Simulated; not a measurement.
# Worked sum: surface energy of the LaB6(100) slab, the mean of its two faces, with the listed reservoirs for the atoms in excess

This concerns the surface energy of the LaB6(100) slab, the mean of its two faces, with the listed reservoirs for the atoms in excess. Reaction: La (P6₃/mmc) + 5 LaB6 (Pm-3m) → cell A.

A: a slab of LaB6 (Pm-3m) cut along (100), 36 atoms, square cell of 4.15 Å (17.3 Å²), symmetry P4/mmm, 20.2 Å thick under 17 Å of vacuum, in-plane vectors held at the crystal's; planes from bottom to top: LaB | B4 | B | La | B | B4 | B | La | … | B | La | B | B4 | B | La | B | B4 | LaB; all atoms within 0.5 Å of the crystal's sites, so no reconstruction; spin state with PBE: run without spin.

Method: PAW, neutral cells at 0 K with nuclei at rest, on structures from PBE. The program runs with its default PAW set. Larger cells are relaxed from a start prepared with the learned potential CHGNet, on a coarser mesh till forces fall under 0.03 eV/Å, which some starts already meet. A dispersion term (D3(BJ), or D4 for r2SCAN) was computed beside these levels and is taken off wherever the name lacks it. Spin-orbit coupling is left out.

Total energies of the cells in eV, at zero smearing width. They compare only within one column; the weights balance every element.

| cell | atoms | weight | PBE |
|---|---|---|---|
| A: LaB6(100) slab | 36 | +1 | -42196.02832 |
| La (P6₃/mmc) | 4 | −1/4 | -25000.38286 |
| LaB6 (Pm-3m) | 7 | −5 | -7189.48185 |

PBE: (-42196.02832) − 1/4 × (-25000.38286) − 5 × (-7189.48185) = 1.4766 eV; dividing by 2 × 17.262 Å² and converting at 16.022 J/m² per eV/Å² gives 0.69 J/m².
